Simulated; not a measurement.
Take ZrO2 (space group P4_2/nmc, No. 137; a = 3.5844 Å, c = 5.1771 Å) as the base. Axes: x, y, z lie along a, b, c of the conventional cell.

Modification: tensor shear ε_xz = −0.76 % (engineering shear γ = -0.0152); the atoms relax in the strained cell.

Levels (PAW): PBEsol (420 eV, without spin-orbit coupling); r2SCAN (500 eV, no spin-orbit coupling); HSE06 (420 eV, scalar-relativistic without spin-orbit coupling).

One geometry, relaxed with PBEsol, under each level:

| level | band gap | lowest conduction level above the VBM at special points | pressure |
|---|---|---|---|
| PBEsol | 4.00 eV | Γ 4.00 eV; Y₂ 4.41 eV; Z 4.42 eV; D 4.54 eV | 0.08 GPa |
| r2SCAN | 4.61 eV | Γ 4.61 eV; Y₂ 4.98 eV; Z 5.00 eV; D 5.12 eV | 3.66 GPa |
| HSE06 | 5.73 eV | Γ 5.73 eV; Y₂ 6.13 eV; Z 6.15 eV | – |

Single points use the geometry relaxed with PBEsol. Their cutoffs differ, which shifts pressures a little. HSE06 gaps are upper bounds (no full band path). No phonon test of stability was made. This is not the structure that ZrO2 has at room temperature and ambient pressure. Labels are those of the standard path for the cell's own space group.
